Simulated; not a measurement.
A constructed model of the (110) surface of bcc W, a pseudomorphic layer of Os in the host's stacking (bottom of the slab: a bare face, its two planes held)

All values below come from PBE (plane waves to 420 eV, PAW).

Set-up: 7 atoms, 14.0 Å thick at the start with caps and adatoms; mesh 14x14x1; 0.1 eV smearing; dipole correction on; 2 atoms held, the rest relaxed; symmetry of the start imposed; no spin, no spin-orbit, no U. It is one candidate, not shown to be the stable structure of the face.

```yaml
work_function_of_the_top_face: 4.96 eV
cost: very roughly 4 core-minutes
```
